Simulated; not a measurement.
An input for the program (PBEsol) and the part of its output that reports the quasi-harmonic study. Lengths are of the primitive cell. The crystal is metallic NiSi₂ in the fluorite structure (Fm-3m), which has a centre of inversion. The run's warning of a missing quadrupole term arises because the Si sites are not such centres.

Input:
```yaml
crystal:
  lattice:
    - [0.0, 2.6932963677, 2.6932963677]
    - [2.6932963677, 0.0, 2.6932963677]
    - [2.6932963677, 2.6932963677, 0.0]
  atoms:
    - { symbol: Ni, position: [0.0, 0.0, 0.0] }
    - { symbol: Si, position: [0.25, 0.25, 0.25] }
    - { symbol: Si, position: [0.75, 0.75, 0.75] }
kpoints:
  mp_grid: { grid: [12, 12, 12] }
hamiltonian:
  xc: pbesol
  pseudopotentials: { kind: paw }
scf:
  occupations: { method: methfessel_paxton, width: 0.15 }
phonons:
  method: dfpt
  qmesh: [3, 3, 3]
  temperatures: { t_max: 1000, t_step: 25 }
  thermal_expansion: {}
checkpoint:
  write: run
```

```
--- Thermal expansion: 10 cells in 3 rounds, 0 GPa ---
  no lower state was reached at cell 4; its state was not examined: fill_not_monotonic
  without vibrations: a 3.80960, b 3.80960, c 3.80960 Å, V 39.0952 Å³, B 159.41 GPa
  at 0 K: a 3.81884, b 3.81884, c 3.81884 Å, V 39.3804 Å³, B 156.15 GPa
  zero-point expansion: a +0.243, b +0.243, c +0.243, V +0.730 %
      T/K        a/Å        b/Å        c/Å       V/Å³ | expansion of a, b, c, V (1e-6/K)   | that of V in the mean from 25 °C | C_P, C_V (J/mol K of the cell) | B_T, B_S (GPa)
     0.00    3.81884    3.81884    3.81884    39.3804 |    0.00    0.00    0.00    0.00 |   17.58 |     0.000     0.000 |   156.15   156.15
   100.00    3.81935    3.81935    3.81935    39.3960 |    4.00    4.00    4.00   11.99 |   24.47 |    27.017    26.964 |   155.79   156.09
   200.00    3.82189    3.82189    3.82189    39.4748 |    8.66    8.66    8.66   25.99 |   29.12 |    55.224    54.729 |   154.00   155.39
   298.15    3.82554    3.82554    3.82554    39.5880 |   10.52   10.52   10.52   31.57 |       - |    66.110    65.035 |   151.78   154.29
   375.00    3.82875    3.82875    3.82875    39.6879 |   11.28   11.28   11.28   33.83 |   32.83 |    70.346    68.808 |   149.95   153.31
   475.00    3.83320    3.83320    3.83320    39.8263 |   11.90   11.90   11.90   35.69 |   34.04 |    73.660    71.520 |   147.52   151.94
   575.00    3.83785    3.83785    3.83785    39.9714 |   12.33   12.33   12.33   37.00 |   34.99 |    75.847    73.098 |   145.06   150.51
   675.00    3.84266    3.84266    3.84266    40.1218 |   12.69   12.69   12.69   38.07 |   35.78 |    77.502    74.132 |   142.57   149.05
   775.00    3.84760    3.84760    3.84760    40.2767 |   13.01   13.01   13.01   39.02 |   36.49 |    78.882    74.874 |   140.06   147.55
   875.00    3.85266    3.85266    3.85266    40.4360 |   13.30   13.30   13.30   39.91 |   37.14 |    80.115    75.446 |   137.53   146.04
   975.00    3.85785    3.85785    3.85785    40.5995 |   13.60   13.60   13.60   40.79 |   37.75 |    81.267    75.912 |   134.99   144.51
  1000.00    3.85917    3.85917    3.85917    40.6411 |   13.67   13.67   13.67   41.01 |   37.90 |    81.547    76.017 |   134.35   144.13
  the static fit leaves 0.004 meV an atom of the energies and, of the stresses, 0.007 GPa of each cell's largest along a strain (root mean squares over the cells), whose Pulay part it has at -0.018 GPa
  vibrations' free energy: its fit passes through its cells
  the electrons' free energy at temperature is in it; its fit leaves 0.0047 meV an atom at the most
  free energies summed between the sampled wave vectors
  estimated error of the fitted expansion in any direction: up to 0.023e-6/K, at 1000 K, with few degrees of freedom (an estimate, not a bound: it was exceeded on models of known expansion)
  by sums over the sampled wave vectors an expansion of the volume parts by up to 0.49e-6/K
  by a static energy of one degree less an expansion of the volume parts by up to 0.16e-6/K
```

Warnings of the run: phonon_interpolation_lacks_quadrupole_term, thermal_expansion_settings.

Cost: about 50 core-minutes (a rough figure).

Whether this phase is the stable one at each condition was not tested.

The program is a quantum-chemistry and plane-wave code.
